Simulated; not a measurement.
Rock-salt VN (cubic form, which distorts at low temperature) was calculated with r²SCAN (plane waves, PAW).

The run printed, among other lines:

```
Crystal: 2 atoms, lattice volume = 17.228 Å³
Basis set: ecut = 560 eV, 531 PW (Γ), exchange–correlation on 72×72×72 points (27 copies of the dense FFT grid, shifted against one another)
Bands: 13, of which v1, the nominal top of the filled ones, is band 9 counted from 1 (8 counted from 0)
Symmetry: 48 space group operations
Space group: Fm-3m (ITA 225), of the structure as read, at distance tolerance 2.6e-5 Å
k-points: 328 of 10648
Functional: x = r2scan, c = r2scan; τ floored in thin density (d = 2e-4 eV/Å³)
SCF iter   1: F=—  HF=-3304.088367 eV  |F-HF|=—  |Δ(HF+E_count)|=         —  Δρ=2.24e-2  dr2=8.01e-2  dr2_τ=1.56e-1
SCF iter   2: F=—  HF=-3304.187025 eV  |F-HF|=—  |Δ(HF+E_count)|=   9.87e-2  Δρ=7.88e-3  dr2=3.71e-3  dr2_τ=2.04e-3
  ...
SCF iter   7: F=—  HF=-3304.189227 eV  |F-HF|=—  |Δ(HF+E_count)|=   1.67e-7  Δρ=3.70e-6  dr2=1.28e-9  dr2_τ=1.21e-10
SCF iter   8: F=-3304.189227 eV  HF=-3304.189227 eV  |F-HF|=7.91e-11  |Δ(HF+E_count)|=  8.41e-11  Δρ=8.73e-7  dr2=1.31e-10  dr2_τ=1.09e-11
SCF 1 converged in 8 iterations: F = -3304.189227 eV  dr2 = 1.31e-10
SCF converged after 8 iterations
Free energy (F): -3304.189227 eV
Internal energy: -3304.176032 eV  (E = F + TS)
E sigma→0 (E₀):  -3304.182629 eV
Fermi energy:    18.883187 eV
--- Forces (eV/Å), atoms counted from 1 ---
  atom   1  V     -0.00000000     0.00000000    -0.00000000
  atom   2  N      0.00000000     0.00000000     0.00000000
--- Stress (GPa, compression-positive) ---
        0.000414       0.000000      -0.000000
       -0.000000       0.000414       0.000000
        0.000000      -0.000000       0.000414
  P = ⅓ Tr σ = 0.0004 GPa (0.004 kbar)
```

### Question
Write an input file that could have produced this run (the log leaves some choices open).

### Answer
This is not unique; one that fits is 
Input:
```yaml
crystal:
  lattice:
    - [0.0, 2.0499190884, 2.0499190884]
    - [2.0499190884, 0.0, 2.0499190884]
    - [2.0499190884, 2.0499190884, 0.0]
  atoms:
    - { symbol: V, position: [0.0, 0.0, 0.0] }
    - { symbol: N, position: [0.5, 0.5, 0.5] }
basis:
  ecutwfc: 560
  ecutrho_ratio: 4
  xc_grid: 3
kpoints:
  mp_grid: { grid: [22, 22, 22] }
hamiltonian:
  xc: r2scan
  dispersion: none
  pseudopotentials: { kind: paw }
scf:
  occupations: { method: fermi_dirac, width: 0.05 }
  convergence: { dr2_threshold: 0.0000000002 }
output:
  forces: true
  stress: true
  eigenvalues: true
```

The PAW data were made under PBE.

Note: symmetry holds this phase in the static calculation, where it need not be a minimum.

Cost on a shared machine: around 14 core-seconds (rough).

The program is a code for electronic structure.
